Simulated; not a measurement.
Starting structure for H on the 1x1 (110) surface of zinc-blende GaAs (cut with top plane As + Ga), one in a 1x1 cell, started at the site 'hollow As-As-Ga-Ga'.

Host crystal: zinc-blende GaAs, with a band gap (PBE, scalar-relativistic without spin-orbit coupling).

```yaml
crystal:
  lattice:
    - [4.06279, 0.00000, 0.00000]
    - [0.00000, 5.74565, 0.00000]
    - [0.00000, 0.00000, 27.50000]
  atoms:
    - { symbol: As, position: [0.00000, 0.76212, 0.34384] }
    - { symbol: Ga, position: [0.50000, 0.55290, 0.36878] }
    - { symbol: As, position: [0.50000, 0.22684, 0.42632] }
    - { symbol: Ga, position: [0.00000, 0.97491, 0.42348] }
    - { symbol: As, position: [0.00000, 0.73504, 0.50000] }
    - { symbol: Ga, position: [0.50000, 0.48141, 0.50000] }
    - { symbol: As, position: [0.50000, 0.22684, 0.57368] }
    - { symbol: Ga, position: [0.00000, 0.97492, 0.57653] }
    - { symbol: As, position: [0.00000, 0.76211, 0.65617] }
    - { symbol: Ga, position: [0.50000, 0.55290, 0.63122] }
    - { symbol: H, position: [0.00000, 0.23654, 0.68453] }
```

These are PBE (plane waves to 420 eV, PAW) values and carry that method's errors.

Model: 11-atom slab, 8.6 Å thick at the start under the adsorbate (thin: gaps and levels are the slab's own), 6x4x1 mesh, Fermi-Dirac 0.01 eV, dipole correction, 4 atoms held, the rest relaxed; held to the start's symmetry, so lower structures may exist; spin-polarised, no spin-orbit, no U, no dispersion correction. Held atoms (counted from 1): 1, 2, 3, 4.

Problem. Which atoms move most when this structure relaxes, how far, and what energy is gained?

Solution. the energy falls by 1.56 eV. The run ends with a moment of 0.9 μB a cell, a value that depends on the mesh. At the end it is bonded to As. In PBE it is, or lies within 0.03 eV of, the lowest of the starts that converged. Moves over a fifth of the largest (Å, atoms counted from 1):

| atom | Δx | Δy | Δz |
|---|---|---|---|
| H11 | 0.00 | -2.06 | 0.09 |
| Ga10 | 0.00 | -0.51 | 0.61 |
| As9 | 0.00 | -0.27 | -0.33 |

Path of the relaxation:

| step | E − E_final (eV) |
|---|---|
| 1 | 1.558 |
| 3 | 1.476 |
| 5 | 1.108 |
| 7 | 0.757 |
| 9 | 0.364 |
| 11 | 0.093 |
| 13 | 0.006 |
| 15 | 0.000 |
